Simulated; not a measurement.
We consider GaSe (P-6m2, No. 187), described by PBE (plane waves, PAW).

Settings: plane-wave cutoff 520 eV, 12×12×2 k mesh (along the axes of the cell as run), Fermi–Dirac smearing 0.01 eV, scalar-relativistic PAW data made under PBE.

Computed at the level's own relaxed cell.

Question: What does this level give for the lattice constant a and lattice parameter c?

Answer: 
lattice constant a: 3.815 Å
lattice parameter c: 18.155 Å

Note: for a layered or molecular solid the relaxed cell lies over 5 % above the published volume, where the minimum can be shallow; the cell comes from a level without a dispersion term, which matters for the spacing of layers, chains or molecules; the volume lies 18 % above that of the published cell.

The result took about 11 core-minutes (a rough figure).
